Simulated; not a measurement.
```yaml
crystal:
  lattice:
    - [4.21475, 0.00000, 0.00000]
    - [0.00000, 4.21475, 0.00000]
    - [0.00000, 0.00000, 37.13928]
  atoms:
    - { symbol: In, position: [0.00000, 0.00000, 0.00119] }
    - { symbol: P, position: [0.50000, 0.00000, 0.04138] }
    - { symbol: In, position: [0.50000, 0.50000, 0.08163] }
    - { symbol: P, position: [0.00000, 0.50000, 0.12173] }
    - { symbol: In, position: [0.00000, 0.00000, 0.16187] }
    - { symbol: P, position: [0.50000, 0.00000, 0.20196] }
    - { symbol: In, position: [0.50000, 0.50000, 0.24206] }
    - { symbol: P, position: [0.00000, 0.50000, 0.28216] }
    - { symbol: In, position: [0.00000, 0.00000, 0.32225] }
    - { symbol: P, position: [0.50000, 0.00000, 0.36239] }
    - { symbol: In, position: [0.50000, 0.50000, 0.40249] }
    - { symbol: P, position: [0.00000, 0.50000, 0.44274] }
    - { symbol: In, position: [0.00000, 0.00000, 0.48293] }
    - { symbol: As, position: [0.50000, 0.00000, 0.52610] }
    - { symbol: In, position: [0.50000, 0.50000, 0.56917] }
    - { symbol: As, position: [0.00000, 0.50000, 0.61242] }
    - { symbol: In, position: [0.00000, 0.00000, 0.65560] }
    - { symbol: As, position: [0.50000, 0.00000, 0.69884] }
    - { symbol: In, position: [0.50000, 0.50000, 0.74206] }
    - { symbol: As, position: [0.00000, 0.50000, 0.78528] }
    - { symbol: In, position: [0.00000, 0.00000, 0.82852] }
    - { symbol: As, position: [0.50000, 0.00000, 0.87170] }
    - { symbol: In, position: [0.50000, 0.50000, 0.91495] }
    - { symbol: As, position: [0.00000, 0.50000, 0.95802] }
```

The numbers are results of PBE (plane waves to 420 eV, PAW), not measurements. No spin–orbit coupling; PBE gaps are too small against experiment. Its k-point mesh 7×7×1, Fermi–Dirac width 0.01 eV.

Q: This cell holds two materials in layers. Name them, and give its gap.

A: A (001) superlattice of 6 double layers of InP and 6 of InAs (both in the zinc blende type), in-plane lattice that of InP; the cell holds In12P6As6.
The strain of bulk InAs held on this lattice, in plane and along the normal comes out as -3.66 %, then +3.74 % and the PBE gap of the superlattice over the mesh and listed points off it comes out as under 0.05 eV.
